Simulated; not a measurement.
## InAgTe2: response to strain

The parent structure is InAgTe$_{2}$ in the chalcopyrite structure (space group I-42d, No. 122).

```
CELL_PARAMETERS angstrom
     -3.28433     3.28433     6.49971
      3.28433    -3.28433     6.49971
      3.28433     3.28433    -6.49971
ATOMIC_POSITIONS crystal
  In 0.50000 0.50000 0.00000
  In 0.25000 0.75000 0.50000
  Te 0.37500 0.36941 0.49441
  Te 0.63059 0.12500 0.00559
  Te 0.87500 0.88059 0.50559
  Te 0.11941 0.62500 0.99441
  Ag 0.00000 0.00000 0.00000
  Ag 0.75000 0.25000 0.50000
```

Cartesian axes are those of the cell as printed.

Strains are applied to the cell and any free atomic positions relax; under biaxial strain the out-of-plane vector relaxes too.

Calculations: Kohn–Sham DFT with the PBE functional, run with PAW and 420 eV plane waves, scalar-relativistic without spin-orbit coupling.

Candidates:
(a) biaxial strain +2.25 %, plane normal [001], relaxed out of plane
(b) biaxial strain +3.00 %, plane normal [001], relaxed out of plane
(c) biaxial strain +0.75 %, plane normal [001], relaxed out of plane
(d) biaxial strain +1.50 %, plane normal [001], relaxed out of plane

Notes on the quantities. energy relative to the base: free energy F.

Task: Order them by energy relative to the base, highest first.

Result: (b) biaxial strain +3.00 %, plane normal [001], relaxed out of plane (+6.9 meV/atom), (a) biaxial strain +2.25 %, plane normal [001], relaxed out of plane (+4.0 meV/atom), (d) biaxial strain +1.50 %, plane normal [001], relaxed out of plane (+1.8 meV/atom), (c) biaxial strain +0.75 %, plane normal [001], relaxed out of plane (+0.5 meV/atom)

No phonon test of stability was made. The final runs are not spin-polarised.
